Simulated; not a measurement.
# Mg2Si, pressure series

The parent structure is Mg2Si (space group Fm-3m, No. 225).

```
CELL_PARAMETERS angstrom
      0.00000     3.18242     3.18242
      3.18242     0.00000     3.18242
      3.18242     3.18242     0.00000
ATOMIC_POSITIONS crystal
  Si 0.00000 0.00000 0.00000
  Mg 0.25000 0.25000 0.25000
  Mg 0.75000 0.75000 0.75000
```

Cell and atoms are relaxed at each pressure.

Levels (PAW): PBE (420 eV, no spin-orbit coupling); r2SCAN (500 eV, no spin-orbit coupling).

The base cell above is that of PBE; each level relaxes its own structures.

| case | shortest interatomic distance, PBE | shortest interatomic distance, r2SCAN |
|---|---|---|
| pressure −2 GPa | 2.793 Å | 2.779 Å |
| pressure −1 GPa | 2.774 Å | 2.761 Å |
| pressure 0.9 GPa | 2.741 Å | 2.731 Å |
| pressure 2.1 GPa | 2.723 Å | 2.714 Å |
| pressure 4.5 GPa | 2.691 Å | 2.683 Å |
| pressure 9 GPa | 2.640 Å | 2.635 Å |
| pressure 15 GPa | 2.587 Å | 2.584 Å |
| pressure 22.5 GPa | 2.533 Å | 2.532 Å |
| pressure 30 GPa | 2.490 Å | 2.490 Å |

The two levels differ by at most about 0.015 Å. They put the cases in the same order.

The mesh was chosen for an insulator and is coarse for the gapless case. Load acts through the strain it causes; cell and atoms are relaxed under it. No phonon test of stability was made. Competing high-pressure phases were not computed. The final runs are not spin-polarised.
